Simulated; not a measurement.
Starting geometry of a relaxation of a model of amorphous Nb10Te40, as a machine-learned potential (CHGNet) left it. It is a model cell: composition and starting density were chosen by hand, and all elements were melted together.

```
NbTe4
1.0
   11.60753     0.00000     0.00000
    0.00000    11.60753     0.00000
    0.00000     0.00000    11.60753
Nb Te
10 40
Direct
  0.51210   0.11085   0.57298
  0.79192   0.09532   0.93947
  0.54513   0.39294   0.45509
  0.76624   0.78370   0.13891
  0.35844   0.67158   0.12571
  0.76803   0.37969   0.58807
  0.16276   0.88947   0.77677
  0.20296   0.60996   0.75392
  0.98979   0.39920   0.24999
  0.12909   0.18099   0.77851
  0.66857   0.92470   0.59078
  0.00413   0.01762   0.63130
  0.35714   0.53270   0.55942
  0.30832   0.28967   0.90605
  0.77661   0.51361   0.78965
  0.62703   0.26393   0.99834
  0.60771   0.60263   0.09442
  0.37676   0.77858   0.75010
  0.14235   0.22158   0.17871
  0.38951   0.55890   0.90866
  0.48408   0.60058   0.32259
  0.96249   0.48172   0.48224
  0.29421   0.04174   0.91946
  0.75235   0.02712   0.16856
  0.64350   0.58751   0.60094
  0.21586   0.47384   0.20069
  0.75605   0.44094   0.33878
  0.01840   0.20278   0.38314
  0.19300   0.70813   0.30473
  0.32756   0.90549   0.22179
  0.14236   0.75728   0.56353
  0.17153   0.38259   0.62901
  0.17066   0.73568   0.96849
  0.59694   0.04486   0.80243
  0.50715   0.29940   0.22100
  0.87839   0.21487   0.73377
  0.37190   0.22836   0.41193
  0.81092   0.76152   0.37174
  0.70343   0.18792   0.44940
  0.97525   0.71316   0.75089
  0.49384   0.91063   0.41995
  0.80653   0.85344   0.90699
  0.86653   0.30328   0.06431
  0.93152   0.61331   0.12616
  0.08788   0.41435   0.86990
  0.54105   0.31933   0.68514
  0.52385   0.84006   0.06735
  0.03129   0.03415   0.94441
  0.95910   0.90730   0.24909
  0.27298   0.05836   0.62535
```

Level of theory: PBE-D3(BJ), scalar-relativistic without spin-orbit coupling, PAW (unnamed code default set, large-core Te) (plane waves to 420 eV). Sampling: one k-point at (1/4, 1/4, 1/4); Fermi-Dirac width 0.05 eV; no spin polarisation. One k-point is coarse where levels lie close to the Fermi energy, as here: forces can move by some tenths of an eV/Å on a denser mesh. The cell may change its volume and shape.

Neighbours within Nb-Nb 3.90 Å, Nb-Te 3.36 Å, Te-Te 3.31 Å count as bonded.

### Question
What does the relaxation do?

### Answer
The energy falls by 117 meV/atom in 43 steps, and the largest force component goes from 0.98 to 0.013 eV/Å. Self-consistency was reached. The volume changes by -9.1 %, to 1421.6 Å³ (the energy change holds a step of up to some meV/atom where a fresh plane-wave basis is taken at the new cell). Stress components of up to 0.0 GPa stay. Mean coordination at one set of cut-offs (metal atoms count anions alone where O, N, F or Cl are present): Nb 8.30 to 8.50, Te 3.52 to 4.03.

### Question
Which 6 atoms move most, and how (Å, apart from the cell's own change and a common shift)?

### Answer

```
atom     dx     dy     dz
----  -----  -----  -----
Te29  -1.05   0.79  -0.12
Te49  -0.68   0.71  -0.77
Te24  -1.11  -0.10   0.07
Te31   1.09   0.08  -0.01
Te23   0.87  -0.26   0.47
Te26  -0.26   0.21   0.93
```
